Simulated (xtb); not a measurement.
xtb 6.7.1, GFN2-xTB: Ba(acac)2(OH2)2, 35 atoms. The geometry is a generated start, not checked to be a minimum at this level.

- method: GFN2-xTB
- --acc: 1 (default)
- --etemp (K): 300 (default)
- detailed input (--input): none: ANC optimiser, Lindh (1995) Hessian, microcycle=20, maxdispl=1.0, hlow=0.01 (default)
- basis functions: 92
- valence electrons: 96

The structure is relaxed from this start with --opt LEVEL for the levels crude, sloppy, loose, lax, normal, tight, vtight, extreme, once each. Up to the end of the extreme run atoms move by at most 1.1 Å along an axis.

Question: Which level is enough to come within 5 meV of the tightest end point?

Answer: normal: 44 cycles against 84, ending 2.2 meV above.

```csv
level,cycles,energy above the extreme run (meV),gradient norm (eV/Å)
crude,1,34,0.12
sloppy,1,34,0.12
loose,1,34,0.12
lax,1,34,0.12
normal,44,2.2,0.021
tight,61,0.098,0.0083
vtight,69,0.035,0.0048
extreme,84,—,0.0021
```
